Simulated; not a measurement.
Consider a (001) superlattice of 4 unit cells of SrVO3 and 4 of NaNbO3 (both in the cubic perovskite type), in-plane lattice that of SrVO3; the last plane of NaNbO3 is replaced by that of SrVO3, so both interfaces are alike; the cell holds Sr4O24V5Na4Nb3 (NaNbO3 held in this type, which need not be the stable form; untilted and non-polar, as the cell's symmetry holds it, where a distortion can lie lower).

These are PBE (plane waves to 420 eV, PAW) values and carry that method's errors. No spin–orbit coupling; the runs are not spin-polarised. Its k-point mesh 10×10×1, Fermi–Dirac width 0.05 eV.

### Question
Predict its period.

### Answer
- period: 31.23 Å
- in-plane lattice vector: 3.858 Å
- strain of bulk NaNbO3 held on this lattice, in plane and along the normal: -2.97 %, then +1.15 %
- band offsets: not given, since the middle of a layer isn't like its bulk (the averaged potential bends, or planes rumple or pair)
